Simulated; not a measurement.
Start from Rh in the fcc (Cu type) structure (space group Fm-3m, No. 225; a = 3.8320 Å; relaxed with 0.1 eV smearing). Axes: x, y, z lie along the cube axes.

Level of theory: PBE/PAW, no SOC.

For the base:

```
Property                         Value
-----------------------------  -------
Shortest interatomic distance  2.710 Å
```

The change: tensile biaxial strain of 2.50 % in the plane normal to [001], as in epitaxy on a mismatched substrate; the out-of-plane cell vector and the atoms relax.

Estimate the effect on the ratio −ε⊥/ε∥.

The ratio −ε⊥/ε∥ amounts to 0.88.

What happens to the in-plane stress?

The mean in-plane stress (compression positive) comes out as -9.2 GPa.

How does this affect the shortest interatomic distance?

The shortest interatomic distance goes up by 0.005 Å, from 2.710 Å to 2.715 Å.

No phonon test of stability was made. The final runs are not spin-polarised. Rh lies near a magnetic instability that expansion can trigger; it was not tested.
